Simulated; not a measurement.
**Step by step: formation energy of the neutral B_Si in Si (diamond, Fd-3m)**

We look at the formation energy of the neutral B_Si in Si (diamond, Fd-3m). Reaction: B (R-3m) + 63 Si (diamond) → cell A.

A: a supercell of 64 sites of Si (diamond, Fd-3m) with B on a Si site (4 Si at 2.10 Å); an odd number of electrons; spin state with PBE: no moments.

Method: PAW, neutral cells at 0 K with nuclei at rest, on structures from PBE. The program runs with its PAW set soft_1. Other levels take these structures. The lattices are those relaxed with PBE, so at other levels the solids can be strained, which adds to the spread. Larger cells are relaxed from a start prepared with the learned potential CHGNet till forces fall under 0.03 eV/Å, which some starts already meet. A dispersion term (D3(BJ), or D4 for r2SCAN) was computed beside these levels and is taken off wherever the name lacks it. Space groups of crystals are read within 0.01 Å. Mesh and cell size may move defect energies by 0.1 eV or more. Cell A has symmetry P-43m within 0.02 Å and got no random move, so less symmetric positions, which may lie lower, weren't tried.

Total energies of the cells in eV, at zero smearing width. They compare only within one column; the weights balance every element.

| cell | atoms | weight | r2SCAN | r2SCAN+D4 |
|---|---|---|---|---|
| A: Si:B_Si | 64 | +1 | -40416.46759 | -40423.86958 |
| B (R-3m) | 12 | −1/12 | -1878.64557 | -1879.72404 |
| Si (diamond) | 64 | −63/64 | -40900.03559 | -40907.52368 |

r2SCAN: (-40416.46759) − 1/12 × (-1878.64557) − 63/64 × (-40900.03559) = 1.059 eV.

r2SCAN+D4: (-40423.86958) − 1/12 × (-1879.72404) − 63/64 × (-40907.52368) = 1.118 eV.

What follows from the r2SCAN value: With the reservoirs of the reaction as written, and without entropy terms or charged states, the share of sites that hold the defect in equilibrium is exp(−1.06 eV/k_BT) = 4.5×10^-6 at 1000 K.
